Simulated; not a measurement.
Electronic density of states of amorphous In$_{12}$Sn$_{4}$Zn$_{10}$O$_{36}$, density 6.44 g/cm³, on a 2×2×2 Γ-centred mesh with a Gaussian width of 0.1 eV; energies count from the Fermi level, whose place inside the gap is arbitrary. Cell and mesh are small, so fine structure isn't converged. All values below come from PBE, scalar-relativistic without spin-orbit coupling (plane waves to 420 eV, PAW). Sampling: a 2×2×2 Γ-centred mesh; Fermi-Dirac width 0.02 eV; no spin polarisation.

The cell was made by melting and quenching with the CHGNet potential and then relaxed with DFT. O atoms were pushed apart under 1.9 Å during the dynamics, to hinder bonds among them. The hot cell started wider than the set density and was brought back towards it in steps. It is the lowest in DFT energy of 2 quenches. It is a model cell: composition and starting density were chosen by hand, and all elements were melted together. No dispersion term was used. Its density started from a set value of 6.44 and ended at 6.44 g/cm³. The simulated quench (nominally 880 K/ps over its main leg) is rapid and tends to freeze in more defects than a deposited or slowly cooled glass has. Values belong to this one cell and scatter from quench to quench. The volume was held where the preparation left it and the shape relaxed, at a PBE pressure of 5.1 GPa. Stress components on the final sampling reach 5.2 GPa.

| E - EF (eV) | states/(eV atom) |
|---|---|
| -12.00 | 0.16 |
| -11.90 | 0.05 |
| -11.80 | 0.00 |
| -11.70 | 0.00 |
| -11.60 | 0.00 |
| -11.50 | 0.00 |
| -11.40 | 0.00 |
| -11.30 | 0.00 |
| -11.20 | 0.00 |
| -11.10 | 0.00 |
| -11.00 | 0.00 |
| -10.90 | 0.00 |
| -10.80 | 0.00 |
| -10.70 | 0.00 |
| -10.60 | 0.00 |
| -10.50 | 0.00 |
| -10.40 | 0.00 |
| -10.30 | 0.00 |
| -10.20 | 0.00 |
| -10.10 | 0.00 |
| -10.00 | 0.00 |
| -9.90 | 0.00 |
| -9.80 | 0.00 |
| -9.70 | 0.00 |
| -9.60 | 0.00 |
| -9.50 | 0.00 |
| -9.40 | 0.00 |
| -9.30 | 0.00 |
| -9.20 | 0.00 |
| -9.10 | 0.00 |
| -9.00 | 0.00 |
| -8.90 | 0.00 |
| -8.80 | 0.00 |
| -8.70 | 0.00 |
| -8.60 | 0.00 |
| -8.50 | 0.00 |
| -8.40 | 0.00 |
| -8.30 | 0.00 |
| -8.20 | 0.00 |
| -8.10 | 0.00 |
| -8.00 | 0.00 |
| -7.90 | 0.00 |
| -7.80 | 0.00 |
| -7.70 | 0.00 |
| -7.60 | 0.00 |
| -7.50 | 0.02 |
| -7.40 | 0.18 |
| -7.30 | 0.30 |
| -7.20 | 0.14 |
| -7.10 | 0.12 |
| -7.00 | 0.17 |
| -6.90 | 0.13 |
| -6.80 | 0.13 |
| -6.70 | 0.08 |
| -6.60 | 0.07 |
| -6.50 | 0.18 |
| -6.40 | 0.23 |
| -6.30 | 0.30 |
| -6.20 | 0.46 |
| -6.10 | 0.62 |
| -6.00 | 0.66 |
| -5.90 | 0.68 |
| -5.80 | 0.75 |
| -5.70 | 0.89 |
| -5.60 | 0.91 |
| -5.50 | 0.98 |
| -5.40 | 1.08 |
| -5.30 | 1.11 |
| -5.20 | 1.19 |
| -5.10 | 1.27 |
| -5.00 | 1.24 |
| -4.90 | 1.32 |
| -4.80 | 1.34 |
| -4.70 | 1.27 |
| -4.60 | 1.21 |
| -4.50 | 1.08 |
| -4.40 | 0.91 |
| -4.30 | 0.80 |
| -4.20 | 0.71 |
| -4.10 | 0.71 |
| -4.00 | 0.70 |
| -3.90 | 0.69 |
| -3.80 | 0.69 |
| -3.70 | 0.66 |
| -3.60 | 0.65 |
| -3.50 | 0.69 |
| -3.40 | 0.69 |
| -3.30 | 0.64 |
| -3.20 | 0.63 |
| -3.10 | 0.61 |
| -3.00 | 0.63 |
| -2.90 | 0.63 |
| -2.80 | 0.63 |
| -2.70 | 0.70 |
| -2.60 | 0.69 |
| -2.50 | 0.67 |
| -2.40 | 0.65 |
| -2.30 | 0.72 |
| -2.20 | 0.81 |
| -2.10 | 0.80 |
| -2.00 | 0.80 |
| -1.90 | 0.87 |
| -1.80 | 0.89 |
| -1.70 | 0.87 |
| -1.60 | 0.89 |
| -1.50 | 0.92 |
| -1.40 | 0.96 |
| -1.30 | 0.96 |
| -1.20 | 0.91 |
| -1.10 | 0.93 |
| -1.00 | 0.96 |
| -0.90 | 0.92 |
| -0.80 | 0.80 |
| -0.70 | 0.69 |
| -0.60 | 0.57 |
| -0.50 | 0.49 |
| -0.40 | 0.43 |
| -0.30 | 0.23 |
| -0.20 | 0.04 |
| -0.10 | 0.00 |
| 0.00 | 0.00 |
| 0.10 | 0.00 |
| 0.20 | 0.01 |
| 0.30 | 0.02 |
| 0.40 | 0.01 |
| 0.50 | 0.00 |
| 0.60 | 0.00 |
| 0.70 | 0.00 |
| 0.80 | 0.00 |
| 0.90 | 0.00 |
| 1.00 | 0.00 |
| 1.10 | 0.00 |
| 1.20 | 0.00 |
| 1.30 | 0.00 |
| 1.40 | 0.01 |
| 1.50 | 0.05 |
| 1.60 | 0.06 |
| 1.70 | 0.06 |
| 1.80 | 0.05 |
| 1.90 | 0.02 |
| 2.00 | 0.02 |
| 2.10 | 0.05 |
| 2.20 | 0.07 |
| 2.30 | 0.08 |
| 2.40 | 0.08 |
| 2.50 | 0.08 |
| 2.60 | 0.06 |
| 2.70 | 0.09 |
| 2.80 | 0.07 |
| 2.90 | 0.04 |
| 3.00 | 0.05 |
| 3.10 | 0.03 |
| 3.20 | 0.05 |
| 3.30 | 0.09 |
| 3.40 | 0.13 |
| 3.50 | 0.18 |
| 3.60 | 0.20 |
| 3.70 | 0.22 |
| 3.80 | 0.23 |
| 3.90 | 0.24 |
| 4.00 | 0.29 |
| 4.10 | 0.25 |
| 4.20 | 0.16 |
| 4.30 | 0.22 |
| 4.40 | 0.29 |
| 4.50 | 0.30 |
| 4.60 | 0.26 |
| 4.70 | 0.25 |
| 4.80 | 0.29 |
| 4.90 | 0.30 |
| 5.00 | 0.29 |
| 5.10 | 0.26 |
| 5.20 | 0.21 |
| 5.30 | 0.27 |
| 5.40 | 0.34 |
| 5.50 | 0.29 |
| 5.60 | 0.23 |
| 5.70 | 0.28 |
| 5.80 | 0.31 |
| 5.90 | 0.28 |
| 6.00 | 0.28 |
| 6.10 | 0.29 |
| 6.20 | 0.25 |
| 6.30 | 0.19 |
| 6.40 | 0.28 |
| 6.50 | 0.36 |
| 6.60 | 0.29 |
| 6.70 | 0.27 |
| 6.80 | 0.30 |
| 6.90 | 0.31 |
| 7.00 | 0.31 |
| 7.10 | 0.33 |
| 7.20 | 0.29 |
| 7.30 | 0.27 |
| 7.40 | 0.32 |
| 7.50 | 0.33 |
| 7.60 | 0.34 |
| 7.70 | 0.33 |
| 7.80 | 0.29 |

The gap on this mesh is 0.61 eV; the broadening fills part of it in the curve. The small peak at 0.30 eV is the bottom of the conduction band, at Γ, not a state inside the gap. That band is strongly dispersive and lies much higher at the other points of the mesh, so the zeros from 0.50 to 1.30 eV are an artefact of the coarse mesh, not a second gap; a denser mesh would give a low, continuous density of states there.
